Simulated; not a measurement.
# Response to strain in LaMnO3

Start from LaMnO3 (space group R-3c, No. 167; a = 5.504 Å, c = 13.196 Å (hexagonal axes); ferromagnetic). Axes: x lies along a and z along c of the hexagonal cell.

Strains are applied to the cell and any free atomic positions relax; under biaxial strain the out-of-plane vector relaxes too.

Computed with Kohn–Sham DFT with the PBEsol functional, run with PAW and 420 eV plane waves, no spin-orbit coupling.

Notes on the quantities. pressure: mean of the normal stresses, compression positive; energy relative to the base: free energy F.

```tsv
case	pressure	largest site moment	shortest interatomic distance	energy relative to the base
base	-0.2 GPa	2.98 μB	1.959 Å	0 meV/atom
biaxial strain +1.23 %, plane normal [001], relaxed out of plane	-2.4 GPa	3.07 μB	1.974 Å	+3.4 meV/atom
isotropic strain +2.66 %	-10.5 GPa	3.29 μB	2.022 Å	+31 meV/atom
uniaxial strain ε_yy = +0.36 %	-0.8 GPa	2.99 μB	1.960 Å	+0.2 meV/atom
tensor shear ε_xz = −0.69 %	-0.2 GPa	2.97 μB	1.954 Å	+0.3 meV/atom
```

Without a gap, meshes like the base's 11×11×11 leave anisotropic stresses uncertain by several tenths of a GPa, and small strain energies with them. Stability against distortions was not tested. No Hubbard U is applied and the magnetic state is the run's own (LaMnO3 ferromagnetic); other magnetic orders, which need larger cells, were not tried and can change the gap. In its common phase, real LaMnO3 is an antiferromagnetic insulator at low temperature.
